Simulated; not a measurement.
**SnO, pressure series**

Consider SnO in the litharge type structure (space group P4/nmm, No. 129; a = 3.837 Å, c = 4.759 Å; layered, stacked along the Cartesian z axis).

Cell and atoms are relaxed at each pressure.

Level of theory: plane-wave PAW DFT at the PBE-D3(BJ) level (unnamed code 420 eV), no SOC.

Q: Only one of these has a band gap. Which?
(A) pressure 9 GPa
(B) pressure 4.5 GPa
(C) pressure 0.9 GPa
(D) pressure −1 GPa
(E) pressure 30 GPa

A: D, pressure −1 GPa. Computed: pressure 9 GPa: zero; pressure 4.5 GPa: zero; pressure 30 GPa: zero; pressure 0.9 GPa: zero; pressure −1 GPa: 0.21 eV

Load acts through the strain it causes; cell and atoms are relaxed under it. No phonon test of stability was made. No other phases were tried under pressure. The final runs are not spin-polarised. The zero or small gap of SnO can change with the level of theory.
